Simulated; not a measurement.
Starting geometry of a relaxation of a model of amorphous Li3W16O48, as a machine-learned potential (CHGNet) left it. It is a model cell: composition and starting density were chosen by hand, and all elements were melted together. Formal charges leave 3 electrons over.

```
Li3W16O48
1.0
    9.78063     0.00000     0.00000
    0.00000     9.78063     0.00000
    0.00000     0.00000     9.78063
Li W O
3 16 48
Cartesian
  9.03658   1.70086   5.22189
  8.34302   6.03590   5.70704
  9.33694   6.53054   2.47866
  1.48745   6.49218   9.48077
  1.70662   4.42905   2.58900
  5.07404   4.13969   7.53492
  5.26776   6.53689   9.48899
  1.81384   8.25810   3.84915
  3.56832   1.17105   1.82895
  6.06285   9.59145   4.63940
  7.95528   8.57494   7.84811
  6.31138   6.83179   2.82830
  1.42483   0.31643   8.71379
  8.30008   2.42615   8.50109
  6.63488   9.40585   0.91775
  8.23333   2.84335   2.26257
  4.83123   3.71765   3.95545
  3.22221   1.13549   6.30749
  1.79205   5.83816   6.51870
  9.63901   9.40904   7.59211
  5.68438   6.12877   7.70276
  4.88054   0.41984   3.33278
  8.96830   2.77719   6.90289
  5.26688   7.91067   1.39201
  6.87681   3.45199   3.30996
  4.98562   0.59170   0.62902
  3.45960   7.01113   9.48575
  5.64491   4.21197   5.65414
  0.12493   8.61428   4.08400
  9.34335   1.88474   3.24244
  7.28540   0.90556   8.32212
  0.40018   5.26016   5.56963
  8.41633   6.87523   7.68192
  2.48532   9.39661   2.47654
  2.48063   7.16043   5.31394
  1.40658   7.29855   7.65768
  7.33048   1.31594   1.47620
  2.51816   1.24671   0.19667
  1.30351   5.01203   8.31893
  4.95477   0.17640   6.07653
  7.22758   8.70750   6.14953
  3.82662   2.34601   4.94266
  1.54552   6.63422   2.91176
  9.61119   4.40764   2.63482
  4.50223   2.79417   2.25757
  9.72575   6.45206   0.55181
  8.23635   8.85604   0.14094
  2.91340   4.57085   4.00463
  5.11432   5.42201   3.02314
  8.41875   3.46197   0.43266
  1.68531   1.76628   7.12216
  6.75334   3.58232   8.12105
  5.47916   7.67891   4.29131
  6.65537   6.02283   0.92303
  6.13111   8.31520   8.89328
  7.27141   1.10894   4.68476
  7.82121   6.30247   3.65040
  3.38742   4.89784   6.76383
  1.34791   8.59495   9.76152
  3.01007   9.58711   7.77099
  4.63759   4.67169   9.34730
  2.00367   2.65287   2.34865
  2.26201   5.05709   0.94795
  7.13819   8.77530   2.68809
  2.40646   0.01133   5.07221
  0.04679   1.55213   9.28047
  4.30942   2.45284   7.50214
```

The numbers are results of PBE, scalar-relativistic without spin-orbit coupling (plane waves to 420 eV, PAW), not measurements. Sampling: the zone centre alone; Fermi-Dirac width 0.02 eV; collinear spin, started from a total moment of 1 μB (at the end a net moment of 1.0 μB). The cell may change its volume, not its shape.

Cut-offs for bonds: Li-Li 2.86 Å, Li-W 2.95 Å, Li-O 2.33 Å, W-W 3.04 Å, W-O 2.54 Å, O-O 1.58 Å. Two cations that share two anions don't count as bonded, nor two that share one unless they lie closer than Li-Li 2.78 Å, Li-W 2.87 Å, W-W 2.95 Å.

Question: What does the relaxation do?

Answer: The energy falls by 49 meV/atom in 59 steps, and the largest force component goes from 1.34 to 0.025 eV/Å. The run converged. The volume changes by +10.5 %, to 1033.6 Å³ (the energy change holds a step of up to some meV/atom where a fresh plane-wave basis is taken at the new cell). Stress components of up to 1.0 GPa stay. Mean coordination at one set of cut-offs (metal atoms count anions alone where O, N, F or Cl are present): Li 3.33 to 3.67, W 5.69 to 5.31, O 2.10 to 2.00. A later run seeded with moments kept them.

Question: Which 6 atoms move most, and how (Å, apart from the cell's own change and a common shift)?

Answer: 
```tsv
atom	dx	dy	dz
Li2	0.97	-0.42	1.58
Li1	0.04	-1.18	-1.00
O23	0.09	1.11	0.64
O47	-0.66	0.64	-0.65
O31	0.45	0.60	-0.82
O64	0.11	-0.47	-0.86
```
